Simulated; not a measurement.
Start from PbSe in the rock salt structure (space group Fm-3m, No. 225).

```
CELL_PARAMETERS angstrom
      0.00000     3.10888     3.10888
      3.10888     0.00000     3.10888
      3.10888     3.10888     0.00000
ATOMIC_POSITIONS crystal
  Se 0.00000 0.00000 0.00000
  Pb 0.50000 0.50000 0.50000
```

Cartesian axes are those of the cell as printed.

Calculations: unnamed code, PBE, PAW, cutoff 420 eV, no spin-orbit coupling.

For the base:

* **Pressure**: -0.1 kbar
* **Volume per atom**: 30.05 Å³

It is then changed as follows: compressive biaxial strain of 2.44 % in the plane normal to [001], as in epitaxy on a mismatched substrate; the out-of-plane cell vector and the atoms relax.

Task: Predict the new pressure.

Result: The pressure (mean of the normal stresses, compression positive) goes up by 24.0 kbar, from -0.1 kbar to 23.9 kbar.

Task: What does the calculation give for the volume per atom after the change?

Result: The volume per atom drops by 1.30 Å³, from 30.05 Å³ to 28.75 Å³.

Stability against distortions was not tested.
